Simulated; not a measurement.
Input:

```
BeTe
1.0
    0.00000     2.48174     2.48174
    2.48174     0.00000     2.48174
    2.48174     2.48174     0.00000
Te Be
1 1
Direct
  0.75000   0.75000   0.75000
  0.00000   0.00000   0.00000
```

No spin polarisation.

Calculations: r2SCAN/PAW, no spin-orbit coupling. Γ-centred 10×10×10 mesh, Fermi–Dirac width 0.05 eV.

Problem. Predict the electron mass, band gap and smallest direct gap.

Solution. The electron mass is 1.1 mₑ along k, 0.20 mₑ across (at X), the band gap is 1.11 eV and the smallest direct gap comes out as 3.36 eV.

With Te present, leaving out spin-orbit coupling can change the band edges. Load acts through the strain it causes; cell and atoms are relaxed under it. Masses are band curvatures over ±0.01 Å⁻¹ around the edge. Along k means along the line from Γ to the band edge. No phonon test of stability was made. Competing high-pressure phases were not computed. The cell was made from BeTe in the zinc blende structure (space group F-43m, No. 216) by this change: pressure 50 GPa.
